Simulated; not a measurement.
A structure of (C)13/(BN)3 zinc blende (110) superlattice on BN off equilibrium:

```xyz
32
Lattice="2.5630 0.0000 0.0000 0.0000 3.6247 0.0000 0.0000 0.0000 20.0362" Properties=species:S:1:pos:R:3 pbc="T T T"
C      0.0000     0.0000     0.0000
C      1.2815     0.9062     0.0000
C      1.2815     1.8123     1.2455
C      0.0000     2.7185     1.2455
C      0.0000     0.0000     2.4910
C      1.2815     0.9062     2.4910
C      1.2815     1.8123     3.7365
C      0.0000     2.7185     3.7365
C      0.0000     0.0000     4.9820
C      1.2815     0.9062     4.9820
C      1.2815     1.8123     6.2276
C      0.0000     2.7185     6.2276
C      0.0000     0.0000     7.4731
C      1.2815     0.9062     7.4731
C      1.2815     1.8123     8.7186
C      0.0000     2.7185     8.7186
C      0.0000     0.0000     9.9641
C      1.2815     0.9062     9.9641
C      1.2815     1.8123    11.2096
C      0.0000     2.7185    11.2096
C      0.0000     0.0000    12.4551
C      1.2815     0.9062    12.4551
C      1.2815     1.8123    13.7006
C      0.0000     2.7185    13.7006
C      0.0000     0.0000    14.9461
C      1.2815     0.9062    14.9461
B      1.2815     1.8123    16.2096
N      0.0000     2.7185    16.2096
B      0.0000     0.0000    17.4912
N      1.2815     0.9062    17.4912
B      1.2815     1.8123    18.7727
N      0.0000     2.7185    18.7727
```

Method: PBE (plane waves to 420 eV, PAW). No spin–orbit coupling. Its k-point mesh 9×7×1, Fermi–Dirac width 0.01 eV.

What forces act on the atoms (eV/Å, in the order given), and what is the pressure?


| atom | Fx | Fy | Fz |
|---|---|---|---|
| C1 | 0.000 | 0.025 | 0.066 |
| C2 | 0.000 | -1.190 | 0.375 |
| C3 | 0.000 | -0.152 | 0.136 |
| C4 | 0.000 | -0.399 | -0.373 |
| C5 | 0.000 | 0.193 | -0.101 |
| C6 | 0.000 | 0.034 | 0.090 |
| C7 | 0.000 | 0.014 | 0.022 |
| C8 | 0.000 | -0.096 | -0.032 |
| C9 | 0.000 | 0.066 | -0.015 |
| C10 | 0.000 | -0.035 | 0.013 |
| C11 | 0.000 | 0.041 | 0.004 |
| C12 | 0.000 | -0.056 | -0.004 |
| C13 | 0.000 | 0.053 | 0.000 |
| C14 | 0.000 | -0.044 | 0.000 |
| C15 | 0.000 | 0.041 | -0.004 |
| C16 | 0.000 | -0.056 | 0.004 |
| C17 | 0.000 | 0.066 | 0.015 |
| C18 | 0.000 | -0.035 | -0.013 |
| C19 | 0.000 | 0.014 | -0.022 |
| C20 | 0.000 | -0.096 | 0.032 |
| C21 | 0.000 | 0.193 | 0.101 |
| C22 | 0.000 | 0.034 | -0.090 |
| C23 | 0.000 | -0.152 | -0.136 |
| C24 | 0.000 | -0.399 | 0.373 |
| C25 | 0.000 | 0.025 | -0.066 |
| C26 | 0.000 | -1.190 | -0.375 |
| B27 | 0.000 | 0.028 | 0.561 |
| N28 | 0.000 | 1.052 | 0.104 |
| B29 | 0.000 | 0.492 | 0.000 |
| N30 | 0.000 | 0.444 | 0.000 |
| B31 | 0.000 | 0.028 | -0.561 |
| N32 | 0.000 | 1.052 | -0.104 |

Pressure: -3.96 GPa.
